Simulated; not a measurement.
The parent structure is Nb in the bcc (W type) structure (space group Im-3m, No. 229; relaxed with 0.1 eV smearing).

```
CELL_PARAMETERS angstrom
     -1.65223     1.65223     1.65223
      1.65223    -1.65223     1.65223
      1.65223     1.65223    -1.65223
ATOMIC_POSITIONS crystal
  Nb 0.00000 0.00000 0.00000
```

Cartesian axes are those of the cell as printed.

Method: r2SCAN (PAW, spin-orbit coupling left out).

One thing is altered: tensor shear ε_yz = −3.32 % (engineering shear γ = -0.0664); the atoms relax in the strained cell.

**Question.** Predict the stress tensor and what it implies for the stiffness.

**Answer.** Stress of the strained cell less that of the base (GPa, compression positive):
```
    0.7     0.0     0.0
    0.0     0.0     0.8
    0.0     0.8     0.0
```

Then −Δσ/γ with γ = 2ε = -0.0664 gives secant stiffness values (nonlinear terms included at this strain): C44 ≈ 12 GPa.

Stability against distortions was not tested. All final runs are without spin polarisation.
